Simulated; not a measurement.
Consider the following.

End structure of the (110) surface of CoAl in its 1x1 cell (cut with top plane Al + Co, bottom plane Al + Co), outermost plane spacing 2.02 Å in the ideal cut:

```
CELL_PARAMETERS angstrom
      2.85195     0.00000     0.00000
      0.00000     4.03327     0.00000
      0.00000     0.00000    24.50000
ATOMIC_POSITIONS crystal
  Al 0.00000 0.50000 0.33103
  Co 0.50000 0.00000 0.33852
  Al 0.00000 0.00000 0.41744
  Co 0.50000 0.50000 0.41823
  Al 0.00000 0.50000 0.50000
  Co 0.50000 0.00000 0.50000
  Al 0.00000 0.00000 0.58256
  Co 0.50000 0.50000 0.58177
  Al 0.00000 0.50000 0.66897
  Co 0.50000 0.00000 0.66148
```

Model: 10-atom slab, Al5Co5, 8.1 Å thick at the start (thin: gaps and levels are the slab's own), 13x9x1 mesh, Fermi-Dirac 0.1 eV, dipole correction, all atoms relaxed; held to the start's symmetry, so lower structures may exist; no spin (magnetic order not tried), no spin-orbit, no U.

**Question.** Give the work function of the top face at the level the program with PBE.

**Answer.** 4.84 eV

**Question.** Predict the surface energy (mean of both faces) from PBE.

**Answer.** 2.15 J/m^2
